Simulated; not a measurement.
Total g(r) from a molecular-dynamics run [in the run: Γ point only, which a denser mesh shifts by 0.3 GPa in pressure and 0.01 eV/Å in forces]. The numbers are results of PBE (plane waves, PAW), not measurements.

(r (Å), g(r)): (1.02, 0.00); (1.14, 0.00); (1.26, 0.00); (1.38, 0.00); (1.50, 0.00); (1.62, 0.00); (1.74, 0.00); (1.86, 1.49); (1.98, 6.08); (2.10, 0.07); (2.22, 0.00); (2.34, 0.00); (2.46, 0.00); (2.58, 0.00); (2.70, 0.00); (2.82, 0.00); (2.94, 0.00); (3.06, 1.15); (3.18, 6.84); (3.30, 1.05); (3.42, 0.01); (3.54, 0.15); (3.66, 2.83); (3.78, 3.33); (3.90, 0.22); (4.02, 0.00); (4.14, 0.00); (4.26, 0.01); (4.38, 0.42)

Q: Which system gave this curve?
A. Si15As, liquid, 1495 K (no melting point cited, so perhaps supercooled)
B. Si15Sb, liquid, 2016 K
C. GaN (zinc blende; a metastable form), crystal, 289 K, 7.2 GPa
D. Ta (bcc), crystal, 298 K, 6.8 GPa

A: C, GaN (zinc blende; a metastable form), crystal, 289 K, 7.2 GPa
